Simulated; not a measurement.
# Effect of Te on a O site on TiO2

Start from a 12-atom supercell of TiO₂ in the rutile structure (space group P4_2/mnm, No. 136; a = 4.6434 Å, c = 2.9638 Å) at its relaxed geometry.

It is then changed as follows: one O atom is replaced by Te, atoms relaxed at fixed cell, starting from a slightly rattled geometry.

Level of theory: PBE, spin-orbit coupling left out. Settings: 6×6×6 k-points, 0.01 eV Fermi–Dirac smearing.

| quantity | base | changed | shift |
|---|---|---|---|
| pressure | 0.0 GPa | 29.0 GPa | +29.0 GPa |
| largest displacement of a host atom from its site in the perfect cell, after taking off the host atoms' median shift | – | 1.84 Å | – |

Final structure:

```
CELL_PARAMETERS angstrom
      4.64343     0.00000    -2.96381
      0.00000     4.64343    -2.96381
      0.00000     4.64343     2.96381
ATOMIC_POSITIONS crystal
  Ti 0.64328 0.18994 0.83522
  Ti 0.01163 0.49642 0.51007
  Ti 0.53979 0.74062 0.79454
  Ti 0.53975 0.25278 0.28237
  Te 0.20346 0.01245 0.21792
  O  0.33141 0.49930 0.83268
  O  0.75758 0.49052 0.67809
  O  0.75758 0.91854 0.25007
  O  0.30691 0.05950 0.78736
  O  0.30687 0.47849 0.36833
  O  0.78101 0.93490 0.71784
  O  0.80083 0.42583 0.22864
```

Cost of the whole job for the changed cell (relaxation, final SCF and bands): about 70 core-minutes (a rough figure).

Other magnetic orders, which the real material may have, were not ruled out. In so small a cell the defect repeats every few ångströms: this is an ordered compound, not a dilute defect. The mesh was chosen for an insulator and is coarse for the gapless case. Seeded moments were not kept for Te on a O site. No Hubbard U is applied, and correlation can decide whether such a compound is a metal. Spin-polarised in the final run: Te on a O site; the other runs are not. The defect cell is spin-polarised and ends with 0.1 μB.
